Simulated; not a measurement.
## Ta on a Pd site (surface) in a 3x3 cell of the 1x1 (111) surface of fcc Pd

Level of theory: PBE (plane waves to 420 eV, PAW).

Slab: 36 atoms, 6.8 Å thick at the start (thin: gaps and levels are the slab's own); k 4x4x1, smearing 0.1 eV, dipole-corrected; 9 atoms held, the rest relaxed; held to the start's symmetry, so lower structures may exist; no spin, no spin-orbit, no U.

```json
{
  "formation energy against fcc Pd, bcc Ta": "-2.32 eV",
  "work_function_of_the_top_face": "5.08 eV",
  "change_of_the_work_function": "-0.16 eV",
  "change_of_the_step_from_the_bottom_to_the_top_vacuum_level_against_the_clean_slab": "-0.17 eV",
  "energy_released_by_relaxation": "0.49 eV",
  "largest_move_of_a_host_atom": "0.24 Å"
}
```
